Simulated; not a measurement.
Structures of equal composition on the (100) surface of silicon: 2 pairs of surface atoms bonded, B on one of 4 surface atoms, no caps; 2 pairs of surface atoms bonded, B on one of 4 atoms under the surface, no caps. The slabs share one bottom face, and each structure is named by its start. These are constructed structures in small cells; real faces may alloy, dewet or reconstruct in larger ones, and not all known structures of the face are among them. Slabs of 44 atoms in a 2x2 cell, Fermi-Dirac smearing of 0.025 eV. Bottom of the slabs: built like the top, H on every dangling bond, free. Relaxed from the named starts with such symmetry as they have, on meshes of like density; energies extrapolated to zero smearing; spin only where a row says so; no spin-orbit coupling, no U. Brackets mark spin-polarised runs, whose order is one that fits the cell. Where a second, spin-polarised start was run, the lower counts.

All values below come from PBE (plane waves to 420 eV, PAW).

### Question
Put the candidates in order of energy per 1x1 cell, lowest first, for PBE.

### Answer
2 pairs of surface atoms bonded, B on one of 4 atoms under the surface, no caps (0.000 eV [spin start, no net moment], no gap on the mesh), 2 pairs of surface atoms bonded, B on one of 4 surface atoms, no caps (0.050 eV (2 B–Si bonds formed) [spin, 0.5 μB a cell], no gap on the mesh)
